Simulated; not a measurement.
Cell and atoms of amorphous Si17O40 on fcc Cu (111): Atoms 1 to 48 are the crystal's; the lateral cell is the crystal's, and c was relaxed. No test for moments was run.

```
Cu48O40Si17
1.0
    7.70039     0.00000     0.00000
    0.00000     8.89165     0.00000
    0.00000     0.00000    21.34215
Cu Si O
48 17 40
Direct
  0.96898   0.17719   0.02482
  0.14210   0.42143   0.02471
  0.97550   0.68769   0.02118
  0.15585   0.93137   0.02688
  0.28159   0.22845   0.95356
  0.46948   0.41813   0.01456
  0.31159   0.67545   0.01670
  0.47699   0.92411   0.01726
  0.64972   0.16865   0.02176
  0.81095   0.42558   0.02077
  0.64441   0.68584   0.00608
  0.87154   0.93451   0.95136
  0.14923   0.09451   0.12131
  0.97802   0.34151   0.11894
  0.14958   0.59197   0.11606
  0.98487   0.84574   0.11892
  0.48051   0.08692   0.11754
  0.31672   0.34078   0.11625
  0.48723   0.59034   0.10971
  0.31947   0.83874   0.11597
  0.81587   0.09020   0.11902
  0.64671   0.33733   0.11529
  0.81608   0.59687   0.11413
  0.65524   0.84016   0.10910
  0.98734   0.00716   0.22110
  0.15327   0.25448   0.21877
  0.98608   0.50632   0.21320
  0.15509   0.75634   0.21372
  0.31763   0.00479   0.21598
  0.48489   0.25253   0.21296
  0.31844   0.50875   0.21330
  0.48683   0.75273   0.20980
  0.65336   0.00262   0.21264
  0.82033   0.25416   0.21731
  0.65727   0.50248   0.21007
  0.81970   0.76072   0.21277
  0.98988   0.16551   0.31970
  0.16375   0.42677   0.31100
  0.98394   0.67279   0.30659
  0.15626   0.91750   0.31632
  0.32202   0.16811   0.31430
  0.49142   0.42516   0.30515
  0.32293   0.66931   0.31130
  0.49084   0.91205   0.30612
  0.65094   0.17510   0.30988
  0.81817   0.42616   0.31096
  0.65465   0.66826   0.30519
  0.81806   0.91374   0.31397
  0.93990   0.38456   0.45043
  0.86762   0.91580   0.75323
  0.71787   0.15911   0.67794
  0.53209   0.21119   0.54667
  0.99572   0.41561   0.64395
  0.71269   0.16100   0.81139
  0.36428   0.77177   0.44731
  0.09425   0.53359   0.89783
  0.16760   0.69807   0.70203
  0.39303   0.62982   0.81227
  0.15046   0.86053   0.57140
  0.60481   0.87008   0.85551
  0.89226   0.62760   0.53644
  0.14214   0.19936   0.55200
  0.58935   0.51045   0.48511
  0.61407   0.04906   0.42710
  0.71461   0.47347   0.87454
  0.62170   0.20513   0.74397
  0.89622   0.06855   0.79675
  0.47829   0.15495   0.38707
  0.89986   0.56097   0.86866
  0.00826   0.54343   0.48164
  0.53495   0.87658   0.43158
  0.10090   0.03646   0.58376
  0.06303   0.04967   0.96235
  0.22990   0.53619   0.83957
  0.00826   0.35446   0.37934
  0.03881   0.81357   0.74024
  0.79116   0.98500   0.68643
  0.35014   0.66801   0.73892
  0.57865   0.05127   0.84872
  0.10750   0.36958   0.93285
  0.68219   0.82303   0.92448
  0.07515   0.53222   0.69513
  0.54034   0.39451   0.54107
  0.33518   0.17368   0.52432
  0.58546   0.16543   0.61827
  0.57101   0.53332   0.82393
  0.72659   0.41153   0.44118
  0.75487   0.29989   0.85645
  0.00291   0.24758   0.49711
  0.65110   0.11576   0.49767
  0.87409   0.28246   0.67133
  0.22834   0.78342   0.38886
  0.13574   0.66947   0.94796
  0.69420   0.65340   0.51352
  0.41560   0.78960   0.84891
  0.87978   0.51771   0.59681
  0.28941   0.82822   0.51522
  0.15098   0.33104   0.60529
  0.79806   0.04427   0.38792
  0.72643   0.81821   0.79443
  0.21747   0.77563   0.63482
  0.96448   0.79175   0.55116
  0.46336   0.10576   0.97213
  0.42531   0.59088   0.44999
  0.64906   0.48349   0.94811
```

Computed with PBE, scalar-relativistic without spin-orbit coupling (plane waves to 420 eV, PAW).

The film was packed at random, melted and quenched on the CHGNet potential while the crystal's atoms were held, annealed with the faces free, and all was then relaxed with DFT. O atoms were pushed apart under 1.9 Å during the dynamics, to hinder bonds among them. The hot cell started wider than the set density and was brought back towards it in steps. It is the lowest in DFT energy of 8 quenches. It is a model cell: composition and starting density were chosen by hand. No dispersion term was used.

Neighbours within Cu-Cu 2.90 Å, Cu-Si 2.67 Å, Cu-O 2.38 Å, Si-Si 2.60 Å, Si-O 1.90 Å, O-O 1.58 Å count as bonded. Two cations that share two anions don't count as bonded, nor two that share one unless they lie closer than Cu-Cu 2.82 Å, Cu-Si 2.60 Å, Si-Si 2.38 Å.

Question: Which bonds join crystal and film, and how many per nm² of interface (two interfaces a cell)?

Answer: Cu-O: 26 (19.0 per nm²).

Question: Give the coordination and bond lengths of the film's atoms.

Answer: 
```yaml
Mean coordination of Si by anions: 4.00 (17 with 4)
Mean coordination of O: 2.35 (30 with 2, 6 with 3, 4 with 4)
Mean Si-O bond: 1.637 Å (spread 0.016 Å, 68 counted)
Bond angle at Si: mean 109.5°, spread 3.8°
Bond angle at O: mean 118.8°, spread 26.5°
```

Question: How many Si atoms have 0, 1, 2, 3 and 4 or more oxygen neighbours?

Answer: 4: 17.
